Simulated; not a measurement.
A self-consistent single point of BAs (R3m, 2 atoms in the cell) with the unnamed code.

Level of theory: PBE (plane waves, PAW; the unnamed code).

```yaml
crystal:
  lattice:
    - [0.00000, 2.38283, 2.38283]
    - [2.38283, 0.00000, 2.38283]
    - [2.38283, 2.38283, 0.00000]
  atoms:
    - { symbol: B, position: [0.00606, 0.00606, 0.00606] }
    - { symbol: As, position: [0.25000, 0.25000, 0.25000] }
```

Reference input (self-consistent single point, DFT, PBE, plane waves, default PAW files): basis.ecutwfc = 420 eV; kpoints.mp_grid.grid = 9 9 9; hamiltonian.xc = pbe; hamiltonian.pseudopotentials = {kind: paw} (the program's default PAW files); scf.occupations.method = fermi_dirac; scf.occupations.width = 0.02 eV. This run's input differs from it in these lines:

Unnamed-code input:
```diff
@@ -17,3 +17,3 @@
 scf:
-  occupations: { method: fermi_dirac, width: 0.02 eV }
+  occupations: { method: fermi_dirac, width: 0.5 eV }
 output:
```

Output, abridged:

```
SCF iter   1: F=—  HF=-5012.109092 eV  |F-HF|=—  |Δ(HF+E_count)|=         —  Δρ=1.35e-3  dr2=5.00e-4  ethr=1.77e-3  ⟨swp⟩=5.0  Hψ=6040  notcnv=0
all-band conjugate gradients solve this SCF's bands
preconditioner: auto → none
SCF iter   2: F=—  HF=-5012.109232 eV  |F-HF|=—  |Δ(HF+E_count)|=   1.39e-4  Δρ=7.32e-4  dr2=1.62e-4  ethr=2.78e-6  ⟨swp⟩=1.9  Hψ=2148  notcnv=0
SCF iter   3: F=—  HF=-5012.109312 eV  |F-HF|=—  |Δ(HF+E_count)|=   8.05e-5  Δρ=3.12e-4  dr2=3.60e-5  ethr=8.99e-7  ⟨swp⟩=2.0  Hψ=1957  notcnv=0
SCF iter   4: F=—  HF=-5012.109297 eV  |F-HF|=—  |Δ(HF+E_count)|=   1.53e-5  Δρ=1.12e-4  dr2=4.58e-6  ethr=2.00e-7  ⟨swp⟩=2.0  Hψ=1907  notcnv=0
iter 5 did not close the SCF: its close was put off for the readings that it lacked (scf_convergence_deferred on its scf_iter line)
SCF iter   5: F=-5012.109296 eV  HF=-5012.109296 eV  |F-HF|=8.85e-8  |Δ(HF+E_count)|=   6.83e-7  Δρ=2.15e-5  dr2=4.78e-8  ethr=2.54e-8  ⟨swp⟩=2.0  Hψ=1953  notcnv=0
SCF iter   6: F=-5012.109296 eV  HF=-5012.109296 eV  |F-HF|=2.05e-8  |Δ(HF+E_count)|=   1.08e-7  Δρ=5.62e-6  dr2=6.26e-9  ethr=2.66e-10  ⟨swp⟩=2.0  Hψ=4340  notcnv=0
SCF 1 converged in 6 iterations: F = -5012.109296 eV  dr2 = 6.26e-9
Free energy (F): -5012.109296 eV
Internal energy: -5011.972584 eV  (E = F + TS)
E sigma→0 (E₀):  -5012.040940 eV
Entropy (-TS):   -0.136713 eV (-68.356 meV/atom)
Fermi energy:    11.705548 eV
--- Forces (eV/Å), atoms counted from 1 ---
  atom   1  B     -0.48655024    -0.48655024    -0.48655024
  atom   2  As     0.48654270     0.48654270     0.48654270
--- Stress (GPa, compression-positive) ---
        4.133580       1.555466       1.555466
        1.555466       4.133580       1.555466
        1.555466       1.555466       4.133580
  P = ⅓ Tr σ = 4.1336 GPa (41.336 kbar)
  The stress holds the Pulay correction. Without it, at fixed plane waves, as pw.x and ABINIT print it: P = 4.0309 GPa
```

The run converged in 6 iterations. Against the reference run the free energy drops by 17.9 meV/atom, the pressure goes from 3.98 to 4.13 GPa and the largest force goes from 0.912 to 0.843 eV/Å. The full log also holds: “iter 5 did not close the SCF: its close was put off for the readings that it lacked (scf_convergence_deferred on its scf_iter line)”.

The starting cell has typed, rounded lattice constants, without a prior relaxation at this level. Its lattice was rescaled by up to half a per cent. One atom was moved a little off its site on purpose. With a pressure of about 4 GPa the cell is away from its equilibrium volume at this level. The unnamed code's pressure includes its estimate of the finite-basis (Pulay) stress. A gap is left out here, as mesh or smearing make it unsure.
